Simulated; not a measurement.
The (21-30) surface of MoP in its 1x1 cell (cut with top plane P, bottom plane Mo), outermost plane spacing 0.35 Å in the ideal cut

Level of theory: PBE (plane waves to 420 eV, PAW).

Slab: 20 atoms, Mo10P10, 9.9 Å thick at the start (thin: gaps and levels are the slab's own); k 12x5x1, smearing 0.1 eV, dipole-corrected; all atoms relaxed; symmetry of the start imposed; no spin, no spin-orbit, no U.

- surface energy (mean of two unlike faces) = 146 meV/Å²
- surface energy before relaxation (mean of two unlike faces) = 2.60 J/m²
- work function of the top face = 4.61 eV
- energy released by relaxation = 0.89 eV
- cost = very roughly 16 core-minutes
